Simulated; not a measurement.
InP under load (space group R3m), PBE with spin-orbit coupling, rigid bands run with an electronic-structure code. Condition of this run: uniaxial stress along [111] of -3 GPa (compression positive) (the target of the relaxation). Band gap 0.46 eV, N_c = 3.03e17 cm⁻³ and N_v = 1.14e19 cm⁻³ at 300 K, direction-averaged conductivity masses of 0.0567 mₑ (electrons) and 0.469 mₑ (holes). Take k_BT = 0.02585 eV.

Question: What thermal injection velocity √(2k_BT/πm) do the direction-averaged masses give for a ballistic channel?

Answer: 2.26e7 cm/s for electrons and 7.86e6 cm/s for holes, a ratio of √(m_h/m_e) = 2.88, for dilute carriers. The hole value is only an average: under this tension holes are much heavier along [111] than across it, so a real channel's value depends on its direction.

Question: Find the intrinsic carrier density and the intrinsic Fermi level.

Answer: n_i = √(N_c N_v) exp(−E_g/2k_BT) = 1.86e18 × exp(−8.90) = 2.5e14 cm⁻³. The level lies (k_BT/2) ln(N_v/N_c) = 47 meV from mid-gap (positive towards the conduction band). Each 0.1 eV added to the gap lowers n_i by a factor of 6.9.

Rigid bands with the computed gap, which PBE puts far too low for InP, so the real intrinsic density is orders of magnitude smaller; masses take one relaxation time for all states. Geometry: cell and atoms relaxed with PBEsol.
